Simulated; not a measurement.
An unnamed-code run: YOF with a change (O → Te); Kohn–Sham DFT with the PBEsol functional, run in the unnamed code with PAW and 420 eV plane waves, without spin-orbit coupling.

Input:

Unnamed-code input:
```yaml
crystal:
  lattice:
    - [2.0968955771, 1.2106432259, 10.0509766057]
    - [-2.0968955771, 1.2106432259, 10.0509766057]
    - [0, -2.4212864518, 10.0509766057]
  atoms:
    - { symbol: Y, position: [0.7797616727, 0.7797616727, 0.7797616727] }
    - { symbol: Y, position: [0.2202383273, 0.2202383273, 0.2202383273] }
    - { symbol: Te, position: [0.6086999846, 0.6086999846, 0.6086999846] }
    - { symbol: Te, position: [0.3913000154, 0.3913000154, 0.3913000154] }
    - { symbol: F, position: [0.146101976, 0.146101976, 0.146101976] }
    - { symbol: F, position: [0.853898024, 0.853898024, 0.853898024] }
basis: { ecutwfc: 420, ecutrho_ratio: 4, xc_grid: 2, fft_grid_basis: typed }
kpoints: { mp_grid: { grid: [9, 9, 9] } }
hamiltonian:
  xc: pbesol
  dispersion: none
  pseudopotentials: { kind: paw }
scf: { occupations: { method: fermi_dirac, width: 0.05 }, convergence: { dr2_threshold: 0.0000000006 } }
output: { forces: true, stress: true }
checkpoint: { write: state.ck, write_every: 1000 }
```

Output:

```
WARN dft: RAYON_NUM_THREADS=2 ignored (pool sized by the plan → 2); use --threads N
Pseudopotentials: kind: paw
Pseudopotential: Y, paw, valence charge 11
Pseudopotential: Te, paw, valence charge 16
Pseudopotential: F, paw, valence charge 7
Functional definition: PBEsol
Crystal: 6 atoms, lattice volume = 153.092 Å³
Basis set: ecut = 420 eV, 2961 PW (Γ), exchange–correlation on 144×144×144 points (8 copies of the dense FFT grid, shifted against one another)
Bands: 40, of which v1, the nominal top of the filled ones, is band 34 counted from 1 (33 counted from 0)
Symmetry: 12 space group operations
Space group: R-3m (ITA 166), of the structure as read, at distance tolerance 5.3e-5 Å
k-points: 85 of 729
PAW frozen core: Y, regenerated for the run's functional, and the local potential with it
PAW frozen core: Te, regenerated for the run's functional, and the local potential with it
PAW frozen core: F, regenerated for the run's functional, and the local potential with it
Initial density: superposition of atomic densities (neutral atoms: chi_scale 0, normalization atom), corrected by the library's trained network
Initial wavefunctions: pseudopotential atomic-orbital guess
Eigensolver: davidson
Functional: x = pbesol(κ = 0.804, μ = 0.12345679012345678), c = pbesol(β = 0.046)
SCF iter   1: F=—  HF=-23002.919005 eV  |F-HF|=—  |Δ(HF+E_count)|=         —  Δρ=9.80e-3  dr2=1.13e-1  ethr=1.77e-3  ⟨swp⟩=6.8  Hψ=13296  notcnv=0
all-band conjugate gradients solve this SCF's bands
preconditioner: auto → Resta (q_TF=auto, 2.383 Å⁻¹)
SCF iter   2: F=—  HF=-23002.892918 eV  |F-HF|=—  |Δ(HF+E_count)|=   2.61e-2  Δρ=2.73e-3  dr2=5.33e-3  ethr=1.67e-4  ⟨swp⟩=2.1  Hψ=6379  notcnv=0  defer=94
SCF iter   3: F=—  HF=-23002.892422 eV  |F-HF|=—  |Δ(HF+E_count)|=   4.96e-4  Δρ=1.03e-3  dr2=1.72e-3  ethr=7.84e-6  ⟨swp⟩=2.0  Hψ=4732  notcnv=0  defer=94
SCF iter   4: F=—  HF=-23002.892593 eV  |F-HF|=—  |Δ(HF+E_count)|=   1.71e-4  Δρ=2.61e-4  dr2=1.78e-4  ethr=2.52e-6  ⟨swp⟩=2.0  Hψ=4286  notcnv=0  defer=94
SCF iter   5: F=—  HF=-23002.892595 eV  |F-HF|=—  |Δ(HF+E_count)|=   2.05e-6  Δρ=6.60e-5  dr2=1.76e-5  ethr=2.62e-7  ⟨swp⟩=2.0  Hψ=4496  notcnv=0  defer=94
SCF iter   6: F=—  HF=-23002.892607 eV  |F-HF|=—  |Δ(HF+E_count)|=   1.21e-5  Δρ=2.61e-5  dr2=1.33e-6  ethr=2.58e-8  ⟨swp⟩=2.0  Hψ=4346  notcnv=0  defer=94
SCF iter   7: F=—  HF=-23002.892431 eV  |F-HF|=—  |Δ(HF+E_count)|=   1.77e-4  Δρ=7.07e-6  dr2=1.15e-7  ethr=1.96e-9  ⟨swp⟩=2.0  Hψ=4639  notcnv=0  defer=94
SCF iter   8: F=—  HF=-23002.892431 eV  |F-HF|=—  |Δ(HF+E_count)|=   1.14e-7  Δρ=2.22e-6  dr2=1.18e-8  ethr=1.70e-10  ⟨swp⟩=2.0  Hψ=6016  notcnv=0  defer=94
SCF iter   9: F=—  HF=-23002.892431 eV  |F-HF|=—  |Δ(HF+E_count)|=   4.45e-9  Δρ=6.99e-7  dr2=1.41e-9  ethr=1.74e-11  ⟨swp⟩=2.0  Hψ=6026  notcnv=0  defer=94
SCF iter  10: F=-23002.892431 eV  HF=-23002.892431 eV  |F-HF|=3.64e-11  |Δ(HF+E_count)|=  7.57e-10  Δρ=2.69e-7  dr2=1.28e-10  ethr=1.00e-12  ⟨swp⟩=5.0  Hψ=11697  notcnv=0
SCF 1 converged in 10 iterations: F = -23002.892431 eV  dr2 = 1.28e-10
SCF converged after 10 iterations
Free energy (F): -23002.892431 eV
Harris-Foulkes:  -23002.892431 eV  (|F-HF|=3.64e-11)
Internal energy: -23002.892431 eV  (E = F + TS)
E sigma→0 (E₀):  -23002.892431 eV
Fermi energy:    8.224323 eV
--- Per-component energies (eV) ---
  E_band       = -865.008935
  E_kinetic    = 1385.032886
  E_local      = -5720.652571  (includes V_loc(G=0)·N_el)
  E_nonlocal   = -364.810321
  E_hartree    = 2824.054336
  E_xc         = -749.678728
  E_vxc        = -810.445011  (∫ρ·V_xc dr)
  E_paw        = -15104.023623  (= ΣΔE_a)
  E_vpaw       = -1002.246121  (= ΣTr[D̂ρ^β])
  E_aug_tail   = 0.003651  (compensation charges beyond the density's cutoff)
  E_ewald      = -5273.950123
  E_core_change = 1.132061  (= ΣΔE_core)
  E_smearing   = -0.000000  (= −TS)
  E_closure    = -0.000000  (closes the sum)
  Σ components = -23002.892431   (vs F -23002.892431, Δ=0.00e0)
  [band-id]    e_kinetic+e_local+e_nonlocal+2·e_hartree+e_vxc+e_vpaw+e_augmentation_tail = -865.008815   (vs E_band -865.008935, Δ=1.20e-4)
--- Forces (eV/Å), atoms counted from 1 ---
  atom   1  Y      0.00000000    -0.00000000    -0.00135977
  atom   2  Y      0.00000000     0.00000000     0.00135977
  atom   3  Te     0.00000000     0.00000000    -0.00067349
  atom   4  Te     0.00000000    -0.00000000     0.00067349
  atom   5  F      0.00000000    -0.00000000    -0.00199305
  atom   6  F      0.00000000     0.00000000     0.00199305
  max |Σ_I F_I| component: 4.34e-19 eV/Å
--- Stress (GPa, compression-positive) ---
       -0.000434       0.000000       0.000000
        0.000000      -0.000434       0.000000
        0.000000       0.000000       0.005770
  P = ⅓ Tr σ = 0.0016 GPa (0.016 kbar)
  The stress holds the Pulay correction. Without it, at fixed plane waves, as pw.x and ABINIT print it: P = -0.1803 GPa
  The stress includes an estimate of the error left by incomplete SCF convergence (largest component 0.0000 GPa).
--- Band table ---
  band table: none
```

With Te present, leaving out spin-orbit coupling can change the band edges. Whether these cells are dynamically stable was not tested. The cell was made from YOF by this change: O → Te; the result is a hypothetical phase, not in the database extracts checked. YTeF changed shape or symmetry markedly on relaxing and may have left the parent's structure type.
